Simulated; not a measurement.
BP under load (space group Imm2), r2SCAN with spin-orbit coupling, rigid bands run with an electronic-structure code. Condition of this run: uniaxial stress along [110] of 12 GPa (compression positive) (the target of the relaxation). Band gap 1.02 eV, N_c = 2.80e19 cm⁻³ and N_v = 7.48e18 cm⁻³ at 300 K, conductivity masses along y (a = (-0.03, 2.23, 2.27) Å; b = (2.23, -0.03, 2.27) Å; c = (2.19, 2.19, 0.00) Å) of 0.398 mₑ (electrons) and 0.293 mₑ (holes). Take k_BT = 0.02585 eV.

### Question
What thermal injection velocity √(2k_BT/πm) limits a ballistic channel along the direction named?

### Answer
8.53e6 cm/s for electrons and 9.94e6 cm/s for holes, a ratio of √(m_h/m_e) = 0.858, for dilute carriers.

### Question
What built-in voltage has an abrupt junction with N_A = 1e16 and N_D = 1e18 cm⁻³, all dopants ionised?

### Answer
V_bi = E_g/e − (k_BT/e) ln(N_c N_v/(N_A N_D)) = 1.02 − 0.02585 × 9.95 = 0.76 V, for the computed gap.

### Question
A film of it is 5 nm thick, with its normal along the direction named. Estimate the confinement energies in an infinite well.

### Answer
ħ²π²/(2m t²) = 0.376 eV·nm²/(m/mₑ × t²) gives 37.8 meV for electrons and 51.3 meV for holes, so the gap would widen to about 1.11 eV. Finite barriers and nonparabolic bands lower this, and with several valleys or bands the heaviest mass along the normal sets the lowest level, not this average.

Rigid bands with the computed gap; masses take one relaxation time for all states. Geometry: cell and atoms relaxed with PBEsol.
